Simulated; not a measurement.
**Band gap of HfCdO3 (model structure, started from the tetragonal perovskite type, P4mm, No. 99, 5 atoms in the cell) at several levels of theory**

No measured value is used here.

```
level (code)              value (eV)
-------------------  ---------------
LDA                    0.32
PBEsol+SOC  0.38 (indirect)
r²SCAN+SOC  0.89 (indirect)
HSE06                  1.79
```

Computed values are for a static lattice. Levels without +SOC have no spin–orbit coupling; where heavier elements are present it shifts gaps, mostly down, and can invert bands.  LDA, PBEsol+SOC, r²SCAN+SOC: the gap is read on the k mesh or supercell of the run alone and can be too large. HSE06: the gap is read on a coarser mesh (6×6×6, against 14×14×14 for the other levels). The gap is indirect at all four levels. Values are at the PBEsol cell. Cutoffs and k meshes differ between the levels. The program's density-functional and Hartree–Fock values are scalar-relativistic unless marked +SOC, with PAW data made under PBE.

A model structure was made by putting elements into a prototype or built by hand; it is no filed structure, need not be a known phase, and can be a saddle point held by its symmetry.

The program is a first-principles code.
